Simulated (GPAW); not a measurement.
GPAW is run on LiZn₂ (Fd-3m, 12 atoms in the cell), and the run fails. The aim is a self-consistent single point with DFT PBEsol, plane waves, GPAW PAW datasets PBEsol (made by gpaw-setup).

Cell that was meant: a = 6.8722 Å, b = 6.8722 Å, c = 6.8722 Å, α = 60.00°, β = 60.00°, γ = 60.00°.

Part of the input:

```python
calc = GPAW(mode=PW(850),
            xc='PBEsol',
            kpts=(3, 3, 3),
            occupations={'name': 'fermi', 'width': 0.1},
            nbands=-20,
            symmetry={'symmorphic': False, 'tolerance': 0.0005},
            maxiter=150)
```

The program printed (abridged):

```
Input parameters:
  kpts: [3 3 3]
  maxiter: 150
  mode: {ecut: 850.0,
         name: pw}
  nbands: -20
  occupations: {name: fermi,
                width: 0.1}
  symmetry: {symmorphic: False,
             tolerance: 0.0005}
  xc: PBEsol

species:
  Li:
    name: Lithium
    Z: 3.0
    valence: 1
    core: 2
    charge: 0.0
    file: Li.PBEsol.gz

    # Using partial waves for Li as LCAO basis

  Zn:
    name: Zinc
    Z: 30.0
    valence: 12
    core: 18
    charge: 0.0
    file: Zn.PBEsol.gz

    # Using partial waves for Zn as LCAO basis

Reference energy: -391386.108372  # eV

Spin-paired calculation

Convergence criteria:
 Maximum [total energy] change in last 3 cyles: 0.0005 eV / valence electron
 Maximum integral of absolute [dens]ity change: 0.0001 electrons / valence electron
 Maximum integral of absolute [eigenst]ate change: 4e-08 eV^2 / valence electron
 Maximum number of scf [iter]ations: 150

Symmetries present (total): 48
Symmetries with fractional translations: 24
27 k-points: 3 x 3 x 3 Monkhorst-Pack grid
4 k-points in the irreducible part of the Brillouin zone
       k-points in crystal coordinates                weights
   0:     0.00000000    0.00000000    0.00000000          1/27
   1:     0.33333333    0.33333333   -0.33333333         12/27
   2:     0.33333333    0.33333333    0.00000000          6/27
   3:     0.33333333    0.33333333    0.33333333          8/27

Wave functions: Plane wave expansion
  Cutoff energy: 850.000 eV
  Number of coefficients (min, max): 12878, 12939
  Pulay-stress correction: 0.000000 eV/Ang^3 (de/decut=0.000000)

Traceback (most recent call last):
   [... frames left out ...]
ValueError: Unknown occupation number object name: fermi
```

Read the log: what does the program object to, and what is the fix?

The fault is a value that the program does not know: the key `name` in `occupations` is valid, but 'fermi' is not one of its values. To fix it, use the program's own name for the smearing, 'fermi-dirac'. The program stopped before any SCF iteration.

The sound input it was made from uses another smearing, Methfessel-Paxton of order 0 (Gaussian), and differs as follows:
```diff
-            occupations={'name': 'fermi', 'width': 0.1},
+            occupations={'name': 'methfessel-paxton', 'width': 0.1, 'order': 0},
```

With that input, the run converged in 18 iterations: free energy E − TS (from the program's reference atoms) -18.8007 eV; Fermi level (on the code's own zero) 2.73 eV; pressure -3.84 GPa; largest force (vector length) 0.313 eV/Å (DFT PBEsol, plane waves, GPAW PAW datasets PBEsol (made by gpaw-setup)).

On the sound input: the starting cell comes from a database of computed structures (which also holds hypothetical and non-ambient phases and stackings), without a prior relaxation at this level. Its lattice was rescaled by a random factor within 2.5 % of one. With a pressure of about -4 GPa the cell is away from its equilibrium volume at this level.
